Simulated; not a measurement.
# Cd in the hcp (Mg type) structure (space group P6_3/mmc, No. 194)

```cif
data_Cd2
_chemical_formula_sum 'Cd2'
_space_group_name_H-M_alt 'P 1'
_space_group_IT_number 1
_cell_length_a 3.01606
_cell_length_b 3.01606
_cell_length_c 5.81912
_cell_angle_alpha 90.000
_cell_angle_beta 90.000
_cell_angle_gamma 120.000
loop_
_space_group_symop_operation_xyz
  'x, y, z'
loop_
_atom_site_label
_atom_site_type_symbol
_atom_site_fract_x
_atom_site_fract_y
_atom_site_fract_z
_atom_site_occupancy
Cd1 Cd 0.33333 0.66667 0.75000 1
Cd2 Cd 0.66667 0.33333 0.25000 1
```

Calculations: PBE (PAW, no spin-orbit coupling). Γ-centred 18×18×8 mesh, Fermi–Dirac width 0.05 eV. The cell was relaxed at this level, and its shape is sensitive to the mesh: 12×12×6 points gave a = 3.00 Å and c = 5.93 Å, so the axes above may not be converged.

The volume per atom is 22.92 Å³ and the density comes out as 8.14 g/cm³. The band gap comes out as zero and the total energy comes out as -8254.454 eV/atom (σ→0; compares only within this code and set-up).

Stability against distortions was not tested.
